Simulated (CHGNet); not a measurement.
**Tetragonal perovskite PbTiO3**

All values below come from the machine-learned potential CHGNet 0.3.0 (trained on PBE and PBE+U data).

Cell (relaxed at this level):

Space group P4mm (No. 99); a = b = 3.802 Å, c = 5.011 Å, α = β = γ = 90.00°

```json
[
 {"atom": "Ti", "site": "1b", "symmetry": "4mm", "x": "0.5000", "y": "0.5000", "z": "0.5103"},
 {"atom": "Pb", "site": "1a", "symmetry": "4mm", "x": "0.0000", "y": "0.0000", "z": "0.9458"},
 {"atom": "O", "site": "1b", "symmetry": "4mm", "x": "0.5000", "y": "0.5000", "z": "0.1629"},
 {"atom": "O", "site": "2c", "symmetry": "2mm.", "x": "0.0000", "y": "0.5000", "z": "0.6275"}
]
```

For tetragonal perovskite PbTiO3, the lattice constant a is 3.802 Å and the lattice parameter c is 5.011 Å.

Measured, for comparison: lattice constant a 3.88 Å, lattice parameter c 4.155 Å (0 K, extrapolated to 0 K; as tabulated in Zhang et al. (2017), arXiv:1702.04817). Computed (rounded) less measured: lattice constant a -2.0 %, lattice parameter c +20.6 %.

A machine-learned potential is trained on density-functional data: it inherits that level's misses and adds fitting errors of its own.

Note: the model's c/a of 1.32 is far from the 1.06 of the starting cell; this model's volume lies 15 % above that of the starting cell (a measured, published or database cell).
